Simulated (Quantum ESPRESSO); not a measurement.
Quantum ESPRESSO run on Mg6Si5 (Pm, 22 atoms in the cell): self-consistent single point.

Method: PBEsol, GBRV 1.5 ultrasoft (PBESOL) pseudopotentials (plane waves; Quantum ESPRESSO).

```
Mg6Si5
1.0
    7.04186     0.00000     0.00000
    0.00000     4.13354     0.00000
   -2.25125     0.00000    14.50603
Mg Si
12 10
Direct
  0.40885   0.50000   0.95275
  0.77753   0.50000   0.56352
  0.31943   0.00000   0.29184
  0.98068   0.50000   0.78530
  0.46189   0.50000   0.71396
  0.58264   0.50000   0.19986
  0.84393   0.00000   0.40525
  0.43820   0.00000   0.52249
  0.65945   0.00000   0.84752
  0.10663   0.50000   0.11865
  0.71492   0.00000   0.05479
  0.07800   0.00000   0.95394
  0.16724   0.50000   0.57381
  0.23637   0.50000   0.42332
  0.36432   0.00000   0.10027
  0.27077   0.00000   0.80899
  0.73710   0.00000   0.67555
  0.56100   0.50000   0.39056
  0.90733   0.00000   0.21908
  0.08098   0.00000   0.65210
  0.81871   0.50000   0.95181
  0.98770   0.50000   0.29827
```

Reference input (self-consistent single point, DFT, PBEsol, plane waves, GBRV 1.5 ultrasoft (PBESOL) pseudopotentials): ecutwfc = 40 Ry; ecutrho = 200 Ry; occupations = smearing; smearing = gauss; degauss = 0.0099958 Ry; potentials = {Mg: mg_pbesol_v1.4.uspp.F.UPF, Si: si_pbesol_v1.uspp.F.UPF}; K_POINTS = automatic 3 5 2 1 1 1; conv_thr = 1e-09 Ry; mixing_beta = 0.5. This run's input differs from it in these lines:

```diff
@@ -19,3 +19,3 @@
 &electrons
-    conv_thr = 1.0d-9,
+    conv_thr = 7.3e-04,
     mixing_beta = 0.5,
```

Output (repeated stretches shortened):

```
     Self-consistent Calculation

     iteration #  1     ecut=    40.00 Ry     beta= 0.50

     total energy              =   -1595.72998217 Ry
     estimated scf accuracy    <       3.48336179 Ry

     iteration #  2     ecut=    40.00 Ry     beta= 0.50

     total energy              =   -1589.95313975 Ry
     estimated scf accuracy    <     115.23634116 Ry

     iteration #  3     ecut=    40.00 Ry     beta= 0.50

     total energy              =   -1596.86148832 Ry
     estimated scf accuracy    <       3.36684873 Ry

   [... 5 blocks of this kind left out ...]

     iteration #  9     ecut=    40.00 Ry     beta= 0.50

     total energy              =   -1597.02647962 Ry
     estimated scf accuracy    <       0.00091088 Ry

     iteration # 10     ecut=    40.00 Ry     beta= 0.50
     End of self-consistent calculation

     the Fermi energy is     7.0182 ev

!    total energy              =   -1597.02650419 Ry
     estimated scf accuracy    <       0.00008686 Ry
     smearing contrib. (-TS)   =      -0.00763375 Ry
     internal energy E=F+TS    =   -1597.01887044 Ry

     convergence has been achieved in  10 iterations

     Forces acting on atoms (cartesian axes, Ry/au):

     atom    1 type  1   force =    -0.00373609    0.00000000    0.00103498
     atom    2 type  1   force =     0.01075516    0.00000000    0.00035362
     atom    3 type  1   force =    -0.00949974    0.00000000   -0.00675947
     atom    4 type  1   force =     0.00553347    0.00000000    0.00558715
     atom    5 type  1   force =    -0.00651231    0.00000000    0.00128991
   [... lines left out ...]
     Total force =     0.038516     Total SCF correction =     0.041040
   [... lines left out ...]
     SCF correction compared to forces is large: reduce conv_thr to get better values

          total   stress  (Ry/bohr**3)                   (kbar)     P=       -8.36
  -0.00014821   0.00000000  -0.00002993          -21.80        0.00       -4.40
   0.00000000   0.00006662   0.00000000            0.00        9.80        0.00
  -0.00002993   0.00000000  -0.00008885           -4.40        0.00      -13.07

   JOB DONE.
```

The run converged in 10 iterations. Against the reference run the free energy stays essentially unchanged (within 1 meV/atom), the pressure goes from -1.01 to -0.84 GPa and the largest force hardly changes (0.562 to 0.556 eV/Å). Other forces are far from converged, though: the x component on atom 2 (Mg) goes from 0.144 to 0.277 eV/Å. The full log also holds: “SCF correction compared to forces is large: reduce conv_thr to get better values”.

The starting cell comes from a database of computed structures (which also holds hypothetical and non-ambient phases and stackings), without a prior relaxation at this level.

Cost on one core of a shared machine: roughly 5 min.
